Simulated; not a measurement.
**Relaxation of the atoms of a (001) slab of CsPbCl3 (cut from a parent of space group no. 221; 10 atoms in the cell) at several settings**

```xyz
10
Lattice="5.6798 0.0000 0.0000 0.0000 5.6798 0.0000 0.0000 0.0000 20.5197" Properties=species:S:1:pos:R:3 pbc="T T T"
Cs    -0.0192     0.0052     8.8349
Cs    -0.0135     0.0028    14.5212
Pb     2.8390     2.8559     6.0131
Pb     2.8339     2.8371    11.6744
Cl     0.0054     2.8440     5.9995
Cl     2.8712     0.0040     5.9762
Cl     2.8054     2.8342     8.8272
Cl    -0.0042     2.8159    11.7103
Cl     2.8764     0.0294    11.6874
Cl     2.8452     2.8109    14.5145
```

Base: the program with PBEsol, PAW files made with PBE. Its settings: basis.ecutwfc = 420 eV; kpoints.mp_grid.grid = 3 3 1; hamiltonian.xc = pbesol; hamiltonian.pseudopotentials = {kind: paw} (the program's default PAW files); scf.occupations.method = cold; scf.occupations.width = 0.1 eV.

Each line gives the change from the base single point and the result:

- atoms moved at random; scf.convergence.dr2_threshold: default (1e-07 eV) → 0.001 eV; relax: default → atoms; relax.f_tol: default → 0.03 eV/Å: pressure averaged over the cell with its vacuum -0.28 GPa; largest force (vector length) 0.026 eV/Å; relaxation steps 6; free energy against the base single point -36.5 meV/atom.
- atoms moved at random; relax: default → atoms; relax.f_tol: default → 0.005 eV/Å: pressure averaged over the cell with its vacuum -0.27 GPa; largest force (vector length) 0.004 eV/Å; relaxation steps 21; free energy against the base single point -36.7 meV/atom.
- relax: default → atoms: pressure averaged over the cell with its vacuum -0.27 GPa; largest force (vector length) 0.009 eV/Å; relaxation steps 17; free energy against the base single point -36.6 meV/atom.

The starting cell comes from a database of computed structures (which also holds hypothetical and non-ambient phases and stackings), without a prior relaxation at this level. The slab is cut from that crystal, and its atoms were displaced at random. Its faces are unrelaxed in the base single point only; the other runs relax all atoms in the fixed cell. Spin polarisation is off, though cut faces can carry moments; a gap of a slab can lie between surface states. The two faces of this cut differ, and no dipole correction was used.

Keys are those of the program.
